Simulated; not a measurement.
A calculation on L1₀ (CuAu-type) CoPt returned lattice constant a 2.658 Å, lattice parameter c 3.665 Å, equilibrium volume per atom 12.95 Å³/atom, magnetic moment on the Co site 1.87 μB.

For reference: lattice constant a 2.694 Å (measured, temperature not stated, no zero-point or thermal correction, P4/mmm two-atom cell, a_fct/√2; as tabulated in Karoui et al. (2013), arXiv:1204.5845); lattice parameter c 3.707 Å (measured, temperature not stated, no zero-point or thermal correction; as tabulated in Karoui et al. (2013), arXiv:1204.5845).

Problem. Which level of theory produced these numbers?
A. PBEsol
B. r²SCAN-D4
C. r²SCAN
D. PBE-D4

Solution. A, PBEsol

The others give: r²SCAN 2.675 Å, 3.732 Å, 13.36 Å³/atom, 2.20 μB; PBE-D4 2.675 Å, 3.681 Å, 13.17 Å³/atom, 1.90 μB; r²SCAN-D4 2.671 Å, 3.715 Å, 13.25 Å³/atom, 2.19 μB.

Unless a cell is named, each level is at its own relaxed cell (PBE-D4 13.17, PBEsol 12.95, r²SCAN 13.36, r²SCAN-D4 13.25 Å³/atom).

Spin-polarised runs: r²SCAN (parallel moments), PBE-D4 (parallel moments), r²SCAN-D4 (parallel moments), PBEsol (parallel moments).

The program's density-functional and Hartree–Fock values are scalar-relativistic unless marked +SOC, with PAW data made under PBE.
